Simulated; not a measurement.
GaAs (I-4m2, No. 119; start mp-603640; another space group than a measured phase of this formula), treated with r²SCAN (plane waves, PAW).

Input:

Input:
```yaml
crystal:
  lattice:
    - [-2.5523827413, 2.5528278635, 1.4614799005]
    - [2.5523827413, -2.5528278635, 1.4614799005]
    - [2.5523827413, 2.5528278635, -1.4614799005]
  atoms:
    - { symbol: Ga, position: [0.6520742617, 0.1520742617, 0.5] }
    - { symbol: As, position: [0.9024057383, 0.9024057383, 0.0] }
basis:
  ecutwfc: 560
  ecutrho_ratio: 4
  xc_grid: 3
kpoints:
  mp_grid: { grid: [22, 22, 22] }
hamiltonian:
  xc: r2scan
  dispersion: none
  pseudopotentials: { kind: paw }
scf:
  occupations: { method: fermi_dirac, width: 0.05 }
output:
  forces: true
  stress: true
  eigenvalues: true
relax:
  f_tol: 0.004
  escape_saddle: false
  max_steps: 80
  cell: { stress_tol: 0.02, fix: [volume] }
```

From the output:

```
Relaxation: its limit of steps is 80 (relax.max_steps)
Crystal: 2 atoms, lattice volume = 38.091 Å³
Basis set: ecut = 560 eV, 1141 PW (Γ), exchange–correlation on 96×96×96 points (27 copies of the dense FFT grid, shifted against one another)
Bands: 18, of which v1, the nominal top of the filled ones, is band 14 counted from 1 (13 counted from 0)
Symmetry: 4 space group operations
Space group: Imm2 (ITA 44), of the structure as read, at distance tolerance 3.4e-5 Å
k-points: 1530 of 10648 (time reversal used)
Functional: x = r2scan, c = r2scan; τ floored in thin density (d = 2e-4 eV/Å³)
SCF iter   1: F=—  HF=-8654.769270 eV  |F-HF|=—  |Δ(HF+E_count)|=         —  Δρ=7.98e-3  dr2=1.07e-2  dr2_τ=1.54e-3
SCF iter   2: F=—  HF=-8654.790931 eV  |F-HF|=—  |Δ(HF+E_count)|=   2.17e-2  Δρ=3.06e-3  dr2=3.06e-3  dr2_τ=3.38e-5
  ...
SCF 1 converged in 7 iterations: F = -8654.791300 eV  dr2 = 9.35e-8
Crystal: 2 atoms, lattice volume = 38.091 Å³
Initial density: handed on by an earlier stage of this run
SCF 2 converged in 5 iterations: F = -8654.791384 eV  dr2 = 3.86e-8
Crystal: 2 atoms, lattice volume = 38.091 Å³
SCF 3 converged in 6 iterations: F = -8654.791421 eV  dr2 = 6.73e-9
Crystal: 2 atoms, lattice volume = 38.091 Å³
SCF iter   5: F=—  HF=-8654.791421 eV  |F-HF|=—  |Δ(HF+E_count)|=  4.73e-11  Δρ=2.48e-7  dr2=5.87e-12  dr2_τ=9.75e-13
SCF iter   6: F=-8654.791421 eV  HF=-8654.791421 eV  |F-HF|=0.00e0  |Δ(HF+E_count)|=  2.91e-11  Δρ=2.96e-8  dr2=3.01e-13  dr2_τ=4.81e-15
SCF 4 converged in 6 iterations: F = -8654.791421 eV  dr2 = 3.01e-13
SCF converged after 6 iterations
Free energy (F): -8654.791421 eV
Internal energy: -8654.786432 eV  (E = F + TS)
E sigma→0 (E₀):  -8654.788927 eV
Fermi energy:    10.775742 eV
--- Stress (GPa, compression-positive) ---
       -1.375393       0.000000       0.000000
        0.000000      -1.378272       0.000000
        0.000000       0.000000      -1.395228
  P = ⅓ Tr σ = -1.3830 GPa (-13.830 kbar)
```

The cell is one volume of an energy–volume scan, off the minimum.

The PAW data were made under PBE.

Note: the relaxation could not lower the start's symmetry, so the cell can be a saddle point above a distorted one.

Computing time: very roughly 5 core-minutes.

A start named mp-… is a Materials Project structure, which can be a computed phase never made.
